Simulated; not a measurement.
MgSnO3 (model structure, started from the cubic perovskite type, Pm-3m, No. 221, 5 atoms in the cell), treated with dielectric-dependent PBEsol hybrid (PAW).

Run with plane-wave cutoff 460 eV, 6×6×6 k mesh, Fermi–Dirac smearing 0.01 eV, exact-exchange fraction 0.233 as found, scalar-relativistic PAW data made under PBE.

Cell (relaxed with PBEsol):

```xyz
5
Lattice="3.9868 0.0000 0.0000 0.0000 3.9868 0.0000 0.0000 0.0000 3.9868" Properties=species:S:1:pos:R:3 pbc="T T T"
Mg     0.0000     0.0000     0.0000
Sn     1.9934     1.9934     1.9934
O      0.0000     1.9934     1.9934
O      1.9934     1.9934     0.0000
O      1.9934     0.0000     1.9934
```

Task: What does this level give for the band gap and smallest direct gap on the k points sampled?

Result: 
band gap: 2.96 eV (on the SCF k mesh)
smallest direct gap on the k points sampled: 4.18 eV

Note: the relaxation could raise the start's symmetry but not lower it, so the cell can be a saddle point; cell and atoms aren't relaxed at this level (pressure -4.9 GPa).

Spin–orbit coupling is not included.

Computed values are for the static lattice.

A model structure was made by putting elements into a prototype or built by hand; it is no filed structure, need not be a known phase, and can be a saddle point held by its symmetry.
